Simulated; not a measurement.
The reference is BeS in the zinc blende structure (space group F-43m, No. 216).

```
BeS
1.0
    0.00000     2.41904     2.41904
    2.41904     0.00000     2.41904
    2.41904     2.41904     0.00000
Be S
1 1
Direct
  0.00000   0.00000   0.00000
  0.25000   0.25000   0.25000
```

Cartesian axes are those of the cell as printed.

Level of theory: PBEsol (PAW, spin-orbit coupling left out).

Base values:

```
Property                             Value
---------------------  -------------------
Valence-band top at Γ  0.00, 0.00, 0.00 eV
Band gap                           2.91 eV
Pressure                         -0.01 GPa
```

The change: the cell is stretched by 0.50 % along z with no lateral relaxation; the atoms relax in the strained cell.

Task: Estimate the effect on the valence-band top at Γ, band gap and pressure.

Result: The valence-band top at Γ (three highest levels, from the VBM) changes from 0.00, 0.00, 0.00 eV to 0.00, 0.00, -0.03 eV; the band gap shrinks by 0.01 eV (2.91 eV → 2.90 eV); the pressure (mean of the normal stresses, compression positive) decreases by 0.48 GPa (-0.01 GPa → -0.49 GPa).

Gaps are Kohn–Sham eigenvalue differences; semilocal functionals usually give less than the measured gap. No phonon test of stability was made.
